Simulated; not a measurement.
## Pt, response to strain

Consider Pt in the fcc (Cu type) structure (space group Fm-3m, No. 225; a = 3.972 Å; relaxed with 0.1 eV smearing). Axes: x, y, z lie along the cube axes.

Strains are applied to the cell and any free atomic positions relax; under biaxial strain the out-of-plane vector relaxes too.

The values are results of plane-wave PAW DFT at the PBE level (unnamed code 420 eV), no spin-orbit coupling, earlier PAW set, not measurements.

Notes on the quantities. energy relative to the base: free energy F; in-plane stress: mean in-plane stress (compression positive).

```csv
change,energy relative to the base,in-plane stress,volume per atom
base,0 meV/atom,–,15.66 Å³
"biaxial strain −4.03 %, plane normal [001], relaxed out of plane",+45 meV/atom,+12.5 GPa,15.25 Å³
"biaxial strain −2.33 %, plane normal [001], relaxed out of plane",+14 meV/atom,+6.3 GPa,15.43 Å³
"biaxial strain −0.94 %, plane normal [110], relaxed out of plane",?,?,?
"biaxial strain +1.15 %, plane normal [111], relaxed out of plane",+3.9 meV/atom,-3.3 GPa,15.82 Å³
uniaxial strain ε_yy = +0.45 %,+0.3 meV/atom,–,15.74 Å³
```

Task: Fill in the withheld entries from the trend.

Result: 
- biaxial strain −0.94 %, plane normal [110], relaxed out of plane, energy relative to the base: +2.4 meV/atom
- biaxial strain −0.94 %, plane normal [110], relaxed out of plane, in-plane stress: +2.4 GPa
- biaxial strain −0.94 %, plane normal [110], relaxed out of plane, volume per atom: 15.57 Å³

Whether these cells are dynamically stable was not tested. All final runs are without spin polarisation.
